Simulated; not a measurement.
The reference is AgBr in the rock salt structure (space group Fm-3m, No. 225; a = 5.7848 Å). Axes: x, y, z lie along the cube axes.

All numbers come from r2SCAN (plane waves to 500 eV, PAW, no SOC).

For the base:

| Property | Value |
|---|---|
| Pressure | 0.0 kbar |
| Band gap | 1.29 eV |
| Smallest direct gap | 3.20 eV |

One thing is altered: uniaxial strain ε_yy = +1.39 %, all other strain components held at zero, atoms relaxed at fixed cell.

Estimate the effect on the pressure, band gap and smallest direct gap.

The pressure (mean of the normal stresses, compression positive) goes from zero to -5.9 kbar; the band gap decreases by 0.04 eV to 1.25 eV; the smallest direct gap falls by 0.07 eV (3.20 eV → 3.13 eV).

Stability against distortions was not tested.

The program is an electronic-structure code.
